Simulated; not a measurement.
The reference is BAs in the zinc blende structure (space group F-43m, No. 216; a = 4.784 Å).

Now apply this change: every As is replaced by Bi; the structure is relaxed again.

Levels (PAW): r2SCAN (500 eV, no spin-orbit coupling); HSE06 (420 eV, no spin-orbit coupling).

The geometry is relaxed with r2SCAN.

| Item | Value |
|---|---|
| r2SCAN lowest conduction level above the VBM at special points | Γ 0.39 eV; L 0.52 eV; X 1.00 eV |

Q: What does HSE06 give at this geometry for the lowest conduction level above the VBM at special points?

A: The lowest conduction level above the VBM at special points goes from Γ 0.39 eV; L 0.52 eV; X 1.00 eV to Γ 0.88 eV; L 0.92 eV; X 1.31 eV.

Single points use the geometry relaxed with r2SCAN. The levels and masses belong to the bands next to the band gap. Whether these cells are dynamically stable was not tested. As relaxed here, BiB is a hypothetical phase, not in the database extracts checked.
